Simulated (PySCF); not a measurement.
PySCF 2.14.0, HF/cc-pvtz, df: sulfolane (O=S1(=O)CCCC1), 15 atoms. The geometry is a generated start, not checked to be a minimum at this level.

```yaml
task: energy
method: hf
basis: cc-pvtz
two_electron_scheme: density fitting
mf.init_guess: minao (default)
mf.DIIS: CDIIS (default)
mf.diis_space: 8 (default)
mf.conv_tol: 1e-09 (default)
basis_functions: 326
```

On 4 threads, 1 BLAS thread. Build: conda-forge: OpenMP (GNU), OpenBLAS with its own threads, libcint, Libxc. One run each, on a shared machine, so no times are given.

Values of mol.max_memory tried: 8000 MB, 4000 MB, 2000 MB, 1000 MB, 500 MB, 300 MB, 200 MB.

Q: What happens as the memory setting falls?

A: It runs down to 200 MB, the lowest tried, with the same result. At 8000 MB: fitted integrals in memory. From 500 MB down: fitted integrals in a file.

| mol.max_memory | path | peak memory |
|---|---|---|
| 8000 MB | fitted integrals in memory | 0.79 GiB |
| 4000 MB | fitted integrals in memory | 0.79 GiB |
| 2000 MB | fitted integrals in memory | 0.79 GiB |
| 1000 MB | fitted integrals in memory | 0.61 GiB |
| 500 MB | fitted integrals in a file | 0.30 GiB |
| 300 MB | fitted integrals in a file | 0.21 GiB |
| 200 MB | fitted integrals in a file | 0.18 GiB |

Peak memory is the kernel's count for the largest process, libraries included and scratch files not.
